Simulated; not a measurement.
Consider MoSi$_{2}$ (space group I4/mmm, No. 139; a = 3.2169 Å, c = 7.8730 Å). Axes: x, y, z lie along a, b, c of the conventional cell.

Computed with PBE, PAW, 420 eV (no SOC).

Strains are applied to the cell and any free atomic positions relax; under stress the whole cell relaxes.

One change was made to it. Results:

The shortest interatomic distance rises by 0.027 Å, from 2.596 Å to 2.623 Å; the energy rises by 6.5 meV/atom; the band gap stays zero.

Task: Name the change that was made.
A. isotropic strain +5.74 %
B. uniaxial strain ε_xx = −4.31 %
C. uniaxial stress, 8 GPa tension along z

Result: C, uniaxial stress, 8 GPa tension along z. For comparison, the energy relative to the base in the other runs: isotropic strain +5.74 % gives +0.211 eV/atom; uniaxial strain ε_xx = −4.31 % gives +33 meV/atom.

Without a gap, meshes like the base's 20×20×20 leave anisotropic stresses uncertain by several tenths of a GPa, and small strain energies with them. Stability under load was not tested beyond the relaxation. The final runs are not spin-polarised.
